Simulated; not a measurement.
## S on the 1x1 (111) surface of fcc Ni, ferromagnetic, one in a 2x1 cell, started at the site 'bridge Ni-Ni (span 2.5 Å)'

The numbers are results of PBE (plane waves to 420 eV, PAW), not measurements.

Model: 9-atom slab, 6.0 Å thick at the start under the adsorbate (thin: gaps and levels are the slab's own), 7x14x1 mesh, Fermi-Dirac 0.1 eV, dipole correction, 4 atoms held, the rest relaxed; start symmetry kept, larger cells not searched; spin-polarised, no spin-orbit, no U, no dispersion correction. At the end it is bonded to 3 Ni. In PBE it is, or lies within 0.03 eV of, the lowest of the starts that converged.

| Item | Value |
|---|---|
| adsorption energy against ⅛ S8(g) | -1.23 eV |
| work function of the top face | 4.91 eV |
| change of the work function | -0.16 eV |
| change of the step from the bottom to the top vacuum level, against the clean slab | -0.15 eV |
| energy released by relaxation | 0.59 eV |
| height of the binding atom over the mean of the host atoms within 0.3 Å of the top one | 1.641 Å |
| magnetic moment of the cell | 4.47 μB |
| nearest host atoms of the binding atom | one Ni at 2.15 Å, two Ni at 2.21 Å |
| largest move of a host atom | 0.09 Å |
| note | in the relaxation the adsorbate left its starting site by 0.8 Å |
| cost | very roughly 17 core-minutes |

A negative adsorption energy means that the adsorbate is more stable on the surface than in its reference.
